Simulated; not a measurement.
Input and output of a self-consistent single point for TiCo₂ (P1, 6 atoms in the cell) (unnamed code).

Method: PBEsol, default PAW files made with PBE (plane waves; the unnamed code).

The change in words: lattice scaled by 1.03. Reference geometry:
```xyz
6
Lattice="0.0000 3.3520 3.3520 3.3520 0.0000 3.3520 3.3520 3.3520 0.0000" Properties=species:S:1:pos:R:3 pbc="T T T"
Co     4.1643     4.1653     4.0926
Co     4.1969     2.4810     2.5060
Co     2.5728     2.5672     4.1117
Co     2.5428     4.1634     2.5289
Ti    -0.0593     0.0023     0.0415
Ti     1.6666     1.7048     1.8033
```
Moments meant for the start (each program seeds them in its own way; μB, in the order of the atoms Co Co Co Co Ti Ti): 3.0 3.0 3.0 3.0 0.0 0.0.

Reference input (self-consistent single point, DFT, PBEsol, plane waves, default PAW files made with PBE): kpoints.mp_grid.grid = 5 5 5; kpoints.mp_grid.shift = 0.5 0.5 0.5; hamiltonian.xc = pbesol; hamiltonian.pseudopotentials = {kind: paw} (the program's default PAW files); magnetization.spin_polarized = true; scf.occupations.method = gaussian; scf.occupations.width = 0.1 eV. This run's input differs from it in these lines:

```diff
@@ -2,5 +2,5 @@
   lattice:
-    - [0.000000, 3.352000, 3.352000]
-    - [3.352000, 0.000000, 3.352000]
-    - [3.352000, 3.352000, 0.000000]
+    - [0.000000, 3.452560, 3.452560]
+    - [3.452560, 0.000000, 3.452560]
+    - [3.452560, 3.452560, 0.000000]
   atoms:
```

Output (repeated stretches shortened):

```
SCF iter   1: F=—  HF=-25322.895567 eV  |F-HF|=—  |Δ(HF+E_count)|=         —  Δρ=2.02e-1 (↑2.02e-1 ↓1.15e-1)  dr2=8.32e0  dr2_m=1.80e1  M=4.413 μB ∫|m|=6.029 μB  β_m=0.30  ethr=3.10e-3  ⟨swp⟩=5.4  Hψ=23560  notcnv=0  defer=35
Mixer restart at iter 1: flushing history
all-band conjugate gradients solve this SCF's bands
preconditioner: auto → Kerker (q_TF=auto, 2.779 Å⁻¹)
   [... lines left out ...]
SCF iter  18: F=—  HF=-25320.772623 eV  |F-HF|=—  |Δ(HF+E_count)|=   3.64e-9  Δρ=2.75e-6 (↑1.30e-6 ↓2.75e-6)  dr2=1.12e-8  dr2_m=8.56e-10  M=3.036 μB ∫|m|=6.116 μB  β_m=0.62  ethr=3.79e-11  ⟨swp⟩=2.0  Hψ=9968  notcnv=0  defer=905
SCF iter  19: F=-25320.772623 eV  HF=-25320.772623 eV  |F-HF|=6.49e-8  |Δ(HF+E_count)|=   3.92e-9  Δρ=6.08e-6 (↑2.98e-6 ↓6.08e-6)  dr2=7.14e-8  dr2_m=2.18e-9  M=3.036 μB ∫|m|=6.116 μB  ethr=1.22e-11  ⟨swp⟩=8.3  Hψ=28548  notcnv=0
SCF 1 converged in 19 iterations: F = -25320.772623 eV  dr2 = 7.14e-8
Magnetization: 3.0361 μB (47.5181 up, 44.4819 down)
Absolute magnetization: 6.1162 μB (∫|ρ↑−ρ↓|, with the PAW one-centre terms)
Spin contamination: 0.6844 ħ² per cell (⟨S²⟩ above its minimum at these occupations)
Per-site moments (μB) at R_I (Å): [(1.0905653586197905, 0.957105932427899), (1.1727354646682353, 0.9710700551661554), (1.1291835271820527, 0.9551676795895302), (1.1442889979134885, 0.9551676795895302), (-0.5562933644398541, 1.1478321780941076), [...]
Free energy (F): -25320.772623 eV
Internal energy: -25320.732671 eV  (E = F + TS)
E sigma→0 (E₀):  -25320.752647 eV
Entropy (-TS):   -0.039951 eV (-6.659 meV/atom)
Fermi energy:    15.214357 eV
--- Forces (eV/Å), atoms counted from 1 ---
  atom   1  Co     0.63963694     0.50588952     0.69566613
   [... lines left out ...]
  atom   6  Ti    -0.08687338    -0.09323120    -0.40662639
--- Stress (GPa, compression-positive) ---
      -20.382664      -0.396286      -0.011078
       -0.396286     -20.426211      -0.454544
       -0.011078      -0.454544     -20.005103
  P = ⅓ Tr σ = -20.2713 GPa (-202.713 kbar)
  The stress holds the Pulay correction. Without it, at fixed plane waves, as pw.x and ABINIT print it: P = -20.3772 GPa
```

The run converged in 19 iterations. Against the reference run the free energy rises by 113 meV/atom, the pressure goes from -9.86 to -20.27 GPa, the largest force goes from 1.771 to 1.157 eV/Å and the size of the net moment goes from 0.33 to 0.51 μB/atom.

The starting cell comes from a database of published, mostly measured structures (it also holds non-ambient and calculated ones), without a prior relaxation at this level. Its atoms were displaced at random from the sites of space group no. 227. For this run, on top of that: lattice scaled by 1.03. The magnetic order is the one reached from the typed start; others were not searched systematically. Forces in this geometry exceed 1 eV/Å. The unnamed code's pressure includes its estimate of the finite-basis (Pulay) stress.

Cost on one core of a shared machine: roughly 3 min.

Keys are those of the unnamed code.
